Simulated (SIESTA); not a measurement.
# Worked example: self-consistent single point of FeNi3 (Pm-3m, 4 atoms in the cell) in SIESTA

Level of theory: GGA PBE, numerical atomic orbitals DZP, PseudoDojo PBE standard norm-conserving potentials (rewritten from UPF to PSML) run with SIESTA.

Input as run:

```
# files in the folder: Fe.psml Ni.psml (PseudoDojo PBE standard)
SystemName  FeNi3
SystemLabel feni3

NumberOfAtoms                4
NumberOfSpecies              2
%block ChemicalSpeciesLabel
  1 26 Fe
  2 28 Ni
%endblock ChemicalSpeciesLabel
LatticeConstant              1.0 Ang
%block LatticeVectors
     3.461274000    0.000000000    0.000000000
     0.000000000    3.461274000    0.000000000
     0.000000000    0.000000000    3.461274000
%endblock LatticeVectors
AtomicCoordinatesFormat      Ang
%block AtomicCoordinatesAndAtomicSpecies
     0.000000000    0.000000000    0.000000000  1
     0.000000000    1.730637000    1.730637000  2
     1.730637000    0.000000000    1.730637000  2
     1.730637000    1.730637000    0.000000000  2
%endblock AtomicCoordinatesAndAtomicSpecies

XC.functional                GGA
XC.authors                   PBE
PAO.BasisSize                DZP
PAO.EnergyShift              0.01 Ry
MeshCutoff                   300 Ry
%block kgrid.MonkhorstPack
    7   0   0  0.0
    0   7   0  0.0
    0   0   7  0.0
%endblock kgrid.MonkhorstPack
OccupationFunction           FD
ElectronicTemperature        0.1 eV
Spin                         polarized
%block DM.InitSpin
  1 +4.00
  2 +2.00
  3 +2.00
  4 +2.00
%endblock DM.InitSpin

MaxSCFIterations             150
SCF.Mixer.Method             Pulay
SCF.Mixer.Weight             0.1
SCF.Mixer.History            8
SCF.DM.Tolerance             1.0E-05
Diag.ParallelOverK           true
WriteForces                  true
Charge.Mulliken              end
```

Output (repeated stretches shortened):

```
reinit: Reading from file input.fdf

reinit: System Name: FeNi3
reinit: System Label: feni3

NOTE on units for spin output:
{S} is the spin magnetic moment, in units of the Bohr magneton,
assuming a g-factor for the electron spin of exactly 2.
The spin magnetic moment is then numerically equal to the charge inbalance,
in units of electrons, between the spin-up and -down channels.

coor:   Atomic-coordinates input format  =     Cartesian coordinates
coor:                                          (in Angstroms)

siesta: Atomic coordinates (Bohr) and species
siesta:      0.00000   0.00000   0.00000  1        1
siesta:      0.00000   3.27043   3.27043  2        2
siesta:      3.27043   0.00000   3.27043  2        3
siesta:      3.27043   3.27043   0.00000  2        4

siesta: System type = bulk

initatomlists: Number of atoms, orbitals, and projectors:      4    76    72

siesta: ******************** Simulation parameters ****************************
redata: Spin configuration                          = collinear
redata: Time-Reversal Symmetry                      = T
redata: Number of Atomic Species                    =        2
redata: Mesh Cutoff                                 =   300.0000 Ry
redata: Net charge of the system                    =     0.0000 |e|
redata: Min. number of SCF Iter                     =        0
redata: Max. number of SCF Iter                     =      150
redata: SCF convergence failure will abort job
redata: SCF mix quantity                            = Hamiltonian
redata: Mix DM or H after convergence               =   F
redata: Recompute H after scf cycle                 =   F
redata: Mix DM in first SCF step                    =   T
redata: No kicks to SCF
redata: DM Mixing Weight for Kicks                  =     0.5000
redata: Require Harris convergence for SCF          =   F
redata: Harris energy tolerance for SCF             =     0.000100 eV
   [... lines left out ...]
diag: Used triangular part                          = Lower
diag: Absolute tolerance                            =  0.100E-15
diag: Orthogonalization factor                      =  0.100E-05
diag: Memory factor                                 =  1.0000

superc: Internal auxiliary supercell:     5 x     5 x     5  =     125
superc: Number of atoms, orbitals, and projectors:    500   9500   9000

                        Single-point calculation

superc: Internal auxiliary supercell:     5 x     5 x     5  =     125
superc: Number of atoms, orbitals, and projectors:    500   9500   9000

outcell: Unit cell vectors (Ang):
        3.461274    0.000000    0.000000
        0.000000    3.461274    0.000000
        0.000000    0.000000    3.461274

outcell: Cell vector modules (Ang)   :    3.461274    3.461274    3.461274
outcell: Cell angles (23,13,12) (deg):     90.0000     90.0000     90.0000
outcell: Cell volume (Ang**3)        :     41.4675
new_DM -- step:     1
Initializing Density Matrix...

Attempting to read DM from file... Failed...
DM filled with atomic data (user-defined):

InitMesh: MESH = 40 x 40 x 40 = 64000
InitMesh: Mesh cutoff (required, used) =   300.000   369.105 Ry

stepf: Fermi-Dirac step function
        iscf     Eharris(eV)        E_KS(eV)     FreeEng(eV)     dDmax    Ef(eV) dHmax(eV)
   scf:    1   -17041.917818   -17086.922852   -17087.018081  0.625582 -0.766894 16.275399
     spin moment: {S} , |S| = {        0.0        0.0    6.27519 }     6.27519
   scf:    2   -17101.078037   -17096.703698   -17096.768415  0.175890 -1.671548 12.338304
     spin moment: {S} , |S| = {        0.0        0.0    5.88171 }     5.88171
   scf:    3   -17103.725203   -17100.652382   -17100.722178  0.106510 -2.251851  6.111370
     spin moment: {S} , |S| = {        0.0        0.0    5.80550 }     5.80550
   scf:    4   -17104.249926   -17103.401504   -17103.488160  0.167116 -3.396444  0.594628
     spin moment: {S} , |S| = {        0.0        0.0    5.36411 }     5.36411
   scf:    5   -17103.113661   -17103.331906   -17103.412120  0.039468 -3.317637  2.561446
     spin moment: {S} , |S| = {        0.0        0.0    5.17312 }     5.17312
   scf:    6   -17103.380460   -17103.457804   -17103.558191  0.037314 -3.537143  0.771597
   [... lines left out ...]
   scf:   11   -17103.475642   -17103.476556   -17103.579999  0.001086 -3.562474  0.117889
     spin moment: {S} , |S| = {        0.0        0.0    4.79293 }     4.79293
   scf:   12   -17103.476327   -17103.476588   -17103.580382  0.001186 -3.563454  0.010695
     spin moment: {S} , |S| = {        0.0        0.0    4.79297 }     4.79297
   scf:   13   -17103.477159   -17103.476873   -17103.580393  0.000281 -3.562297  0.001182
     spin moment: {S} , |S| = {        0.0        0.0    4.79893 }     4.79893
   scf:   14   -17103.476986   -17103.476930   -17103.580393  0.000083 -3.562183  0.002771
     spin moment: {S} , |S| = {        0.0        0.0    4.79999 }     4.79999
   scf:   15   -17103.476841   -17103.476885   -17103.580394  0.000050 -3.562291  0.000145
     spin moment: {S} , |S| = {        0.0        0.0    4.79931 }     4.79931
   scf:   16   -17103.476885   -17103.476885   -17103.580394  0.000003 -3.562293  0.000095
     spin moment: {S} , |S| = {        0.0        0.0    4.79931 }     4.79931
SCF Convergence by DM+H criterion
max |DM_out - DM_in|         :     0.0000026755
max |H_out - H_in|      (eV) :     0.0000948986
SCF cycle converged after 16 iterations

Using DM_out to compute the final energy and forces

siesta: E_KS(eV) =           -17103.4769

siesta: E_KS - E_eggbox =    -17103.4769

siesta: Atomic forces (eV/Ang):
     1    0.000000    0.000000    0.000000
     2    0.000000   -0.000000   -0.000000
     3    0.000000   -0.000000   -0.000000
     4    0.000000    0.000000    0.000000
   Tot    0.000000   -0.000000    0.000000
   Max    0.000000
   Res    0.000000    sqrt( Sum f_i^2 / 3N )
   Max    0.000000    constrained

Stress tensor Voigt[x,y,z,yz,xz,xy] (kbar):      -83.20      -83.20      -83.20       -0.00       -0.00        0.00
(Free)E + p*V (eV/cell)   -17101.4271
Target enthalpy (eV/cell)   -17103.5804

siesta: Program's energy decomposition (eV):
siesta: Ebs     =     -2620.478900
siesta: Eions   =     22285.638303
siesta: Ena     =      1623.463322
siesta: Ekin    =      8038.987666
siesta: Enl     =     -2362.650823
siesta: Eso     =         0.000000
siesta: Edftu   =         0.000000
siesta: DEna    =       117.081218
siesta: DUscf   =         2.630453
siesta: DUext   =         0.000000
siesta: Ex      =     -2120.456402
siesta: Ec      =      -116.894015
siesta: Exc     =     -2237.350418
siesta: Eharris =    -17103.476885
siesta: Etot    =    -17103.476885
siesta: FreeEng =    -17103.580394

siesta: Stress tensor (static) (eV/Ang**3):
siesta:    -0.051928    0.000000   -0.000000
siesta:     0.000000   -0.051928   -0.000000
siesta:    -0.000000   -0.000000   -0.051928

siesta: Cell volume =         41.467508 Ang**3

siesta: Pressure (static):
siesta:                Solid            Molecule  Units
siesta:           0.00056556          0.00056556  Ry/Bohr**3
siesta:           0.05192778          0.05192778  eV/Ang**3
siesta:          83.19747940         83.19747940  kBar

mulliken: Atomic and Orbital Populations:

mulliken: Spin DOWN

Species: Fe
Atom  Qatom  Qorb
               3s      4s      4s      3py     3pz     3px     4py     4pz
   [... lines left out ...]
               3dz2    3dxz    3dx2-y2
   1  6.598   0.969   0.652  -0.234   1.004   1.004   1.004   0.162   0.162
              0.162   0.479   0.479   0.307   0.479   0.307  -0.076  -0.076

             -0.054  -0.076  -0.054

Species: Ni
Atom  Qatom  Qorb
               3s      4s      4s      3py     3pz     3px     4py     4pz
               4px     3dxy    3dyz    3dz2    3dxz    3dx2-y2 3dxy    3dyz
               3dz2    3dxz    3dx2-y2
   2  8.667   0.978   0.398  -0.132   1.006   1.006   1.006   0.178   0.178
              0.184   0.805   0.892   0.880   0.805   0.921  -0.083  -0.094

             -0.089  -0.083  -0.089
   3  8.667   0.978   0.398  -0.132   1.006   1.006   1.006   0.184   0.178
              0.178   0.805   0.805   0.880   0.892   0.921  -0.083  -0.083

             -0.089  -0.094  -0.089
   4  8.667   0.978   0.398  -0.132   1.006   1.006   1.006   0.178   0.184
              0.178   0.892   0.805   0.942   0.805   0.859  -0.094  -0.083

             -0.089  -0.083  -0.089

mulliken: Qtot =       32.600

Mulliken Atomic Populations:
Atom #   charge [q] valence [e]      Sz [e]  Species
     1    -0.218025   16.218025    3.021809  Fe
     2     0.072675   17.927325    0.592499  Ni
     3     0.072675   17.927325    0.592499  Ni
     4     0.072675   17.927325    0.592499  Ni
 Total     0.000000                4.799306
```

The run converged in 16 iterations.

The starting cell comes from a database of computed structures (which also holds hypothetical and non-ambient phases and stackings), without a prior relaxation at this level. Its lattice was rescaled by a random factor within 2.5 % of one. The magnetic order is the one reached from the typed start; others were not searched systematically. Values carry the incompleteness of an atom-centred basis. With a pressure of about 8 GPa the cell is away from its equilibrium volume at this level.

Cost on one core of a shared machine: roughly 40 s.
